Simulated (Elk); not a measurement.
Input and output of a self-consistent single point for Ag2F (P-3m1, 3 atoms in the cell) (Elk).

Computed with PBEsol, all-electron FP-LAPW, Elk's shipped species files, default APW+lo basis run with Elk 10.2.4.

```
Ag2F
1.0
    2.99510     0.00000     0.00000
   -1.49755     2.59383     0.00000
    0.00000     0.00000     5.72564
Ag F
2 1
Direct
  0.33333   0.66667   0.69340
  0.66667   0.33333   0.30660
  0.00000   0.00000   0.00000
```

Reference input (self-consistent single point, DFT, LDA (PW92), all-electron FP-LAPW, Elk's shipped species files, default APW+lo basis): stype = 0; swidth = 0.00183747 Ha; ngridk = 8 8 4; rmtscf = 0.95; maxscl = 100. This run's input differs from it in these lines:

```diff
@@ -2,2 +2,5 @@
   0
+
+xctype
+  22
```

Log, with long lists cut:

```
│ Self-consistent loop started │
│ Loop number : 1 │
 total energy                :     -10723.3286975
│ Loop number : 2 │
 total energy                :     -10723.8077622
RMS change in Kohn-Sham potential (target) :   0.7832797563     (  0.1000000000E-05)
Absolute change in total energy (target)   :   0.4790647410     (  0.1000000000E-03)
│ Loop number : 3 │
 total energy                :     -10723.5687227
RMS change in Kohn-Sham potential (target) :   0.7693275024     (  0.1000000000E-05)
Absolute change in total energy (target)   :   0.1192732720     (  0.1000000000E-03)
│ Loop number : 4 │
   [... lines left out ...]
Absolute change in total energy (target)   :   0.8248282902E-03 (  0.1000000000E-03)
│ Loop number : 14 │
 total energy                :     -10729.2788184
RMS change in Kohn-Sham potential (target) :   0.6687789558E-06 (  0.1000000000E-05)
Absolute change in total energy (target)   :   0.2191984222E-03 (  0.1000000000E-03)
│ Loop number : 15 │
 total energy                :     -10729.2788155
RMS change in Kohn-Sham potential (target) :   0.6502464297E-07 (  0.1000000000E-05)
Absolute change in total energy (target)   :   0.5769416384E-04 (  0.1000000000E-03)
Convergence targets achieved

│ Loop number : 16 │

Energies :
 Fermi                       :     0.168104847761
 total energy                :     -10729.2788192

Density of states at Fermi energy :    26.24669363
 (states/Hartree/unit cell)

Estimated indirect band gap :   0.9798974378E-02
 from k-point     20 to k-point     32
Estimated direct band gap   :   0.7621023867E-01
 at k-point     29

Charges :
 core                        :    58.00000000
 valence                     :    45.00000000
 interstitial                :    3.043661045
 muffin-tins (core leakage)
  species :    1 (Ag)
   atom    1                 :    45.57992797     (  0.4830145173E-08)
   atom    2                 :    45.57992797     (  0.4830145173E-08)
  species :    2 (F)
   atom    1                 :    8.796483005     (  0.4386446761E-10)
 total in muffin-tins        :    99.95633895
 total calculated charge     :    103.0262889
 total charge                :    103.0000000
 error                       :   0.2628890966E-01

│ Self-consistent loop stopped │
```

The run converged in 16 iterations. The count includes the last loop, which Elk runs after its targets are met. 

The starting cell comes from a database of computed structures (which also holds hypothetical and non-ambient phases and stackings), without a prior relaxation at this level. Values depend on the basis (sphere radii, cutoffs, local orbitals), which need not be converged. The run gives no clean gap (levels at the Fermi energy touch, overlap or are partly filled at this smearing), which alone does not show that the compound is a metal. The log's line on a gap gives a spacing of levels on this mesh, which the program prints for metals too.
